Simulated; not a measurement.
The parent structure is Rh in the fcc (Cu type) structure (space group Fm-3m, No. 225; relaxed with 0.1 eV smearing).

```xyz
1
Lattice="0.0000 1.9161 1.9161 1.9161 0.0000 1.9161 1.9161 1.9161 0.0000" Properties=species:S:1:pos:R:3 pbc="T T T"
Rh     0.0000     0.0000     0.0000
```

Cartesian axes are those of the cell as printed.

Level of theory: PBE (PAW, no spin-orbit coupling), earlier PAW set.

For the base:

```
Property                         Value
-----------------------------  -------
Shortest interatomic distance  2.710 Å
```

It is then changed as follows: strain tensor (xx, yy, zz, yz, xz, xy) = (−1.90, +1.29, −0.63, −1.44, −0.35, −1.73) %; the atoms relax in the strained cell.

Q: Estimate the effect on the energy relative to the base.

A: The energy grows by 24 meV/atom.

Q: What happens to the shortest interatomic distance?

A: The shortest interatomic distance shrinks by 0.055 Å to 2.655 Å.

Q: Predict the new stress.

A: The stress (xx, yy, zz, yz, xz, xy; compression positive) comes out as (7.5, 0.5, 4.5, 5.0, 1.5, 6.5) GPa.

Whether these cells are dynamically stable was not tested. The final runs are not spin-polarised.
